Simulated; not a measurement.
Consider a 24-atom cell of (Si,Ti)O2 built from the polar orthorhombic (Pca2_1) structure, site fractions Si 0.625, Ti 0.375, short-range order +0.20 among the nearest mixed sites of the first mixed sublattice (0 is random, a negative value favours unlike neighbours), space group P1 at the end. Its start for the PBE relaxation, already relaxed with the CHGNet potential and so no longer the ideal type:

```xyz
24
Lattice="5.2158 0.0067 0.0043 0.0144 8.6592 -0.0398 0.0020 -0.0219 4.6682" Properties=species:S:1:pos:R:3 pbc="T T T"
Si     3.1610     3.1768     1.3366
Ti     3.0336     7.6470     1.4171
Si     4.7082     3.1890     3.6543
Ti     4.9101     7.5960     3.7145
Si     2.0976     1.1811     3.6591
Ti     2.2161     5.2881     3.7526
Si     0.5450     1.1842     1.3156
Si     0.4692     5.2724     1.4122
O      4.4807     4.1911     0.5331
O      4.6211     8.7064     0.6207
O      3.3582     4.0790     2.8393
O      3.2808     8.7052     2.9655
O      0.7857     0.2213     2.8079
O      0.5899     4.3156     2.8966
O      1.8530     0.2436     0.4706
O      1.9055     4.3005     0.7177
O      1.9579     2.1089     2.1126
O      1.7928     6.3377     2.1598
O      0.6896     2.1447    -0.2360
O      0.6491     6.2648    -0.0383
O      3.3052     2.2768    -0.2118
O      3.2805     6.6544    -0.2168
O      4.5567     2.2295     2.1126
O      4.5330     6.4769     2.1280
```

Calculation: PBE (plane waves to 420 eV, PAW). No spin–orbit coupling; the runs are not spin-polarised; PBE gaps are too small against experiment. Its k-point mesh 4×2×4, Fermi–Dirac width 0.01 eV.

### Question
Predict the alloy's volume, bond lengths and gap.

### Answer
- volume per atom: 8.79 Å³
- O–Si bonds (within 1.22 times the sum of covalent radii): 1.813 Å on average, from 1.749 to 1.889 (30)
- O–Ti bonds (within 1.22 times the sum of covalent radii): 1.971 Å on average, from 1.845 to 2.115 (18)
- check of the structure type: not passed: over a tenth of the atoms count other neighbours than the ideal type within 1.2 times their shortest bond (scaled by covalent radii), so no mixing enthalpy is given
- PBE gap over the mesh and listed points off it: 2.43 eV
